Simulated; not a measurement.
One thermal frame of NiSi2 (fluorite type), cell Si64Ni32, started from the crystal [in the run: it stayed crystalline; mean temperature 302 K (target 300 K); density 4.65 g/cm³, volume +4 % from the start crystal's], 300 K, computed (plane waves, PAW) at several levels on the same positions and k-sampling (one point, (1/4, 1/4, 1/4)); no spin polarisation or spin-orbit coupling.

The frame comes from MD with PBE. The base level is PBE (cutoff 420 eV), whose static pressure on this k-sampling is -0.4 GPa. On the run's last frame a denser k-mesh moved the forces by 0.052 eV/Å rms, the static pressure by -0.06 GPa and the free energy by -6 meV/atom, which is about how far such values are converged. That check is the base level's. Differences between levels on one k-sampling err less than the absolute values. Cutoffs of the other levels: 500 eV for r2SCAN, the files' default (420 eV for most) otherwise. Volume per atom 13.66 Å³.

```tsv
level	static pressure less the base's (GPa)	rms force change from the base (eV/Å)	cost
PBE	0	0	(base)
r2SCAN	[?]	0.03	(not compared)
```

Fill in the missing entries.


- r2SCAN, static pressure less the base's (GPa): -5.2

The program is an electronic-structure code.
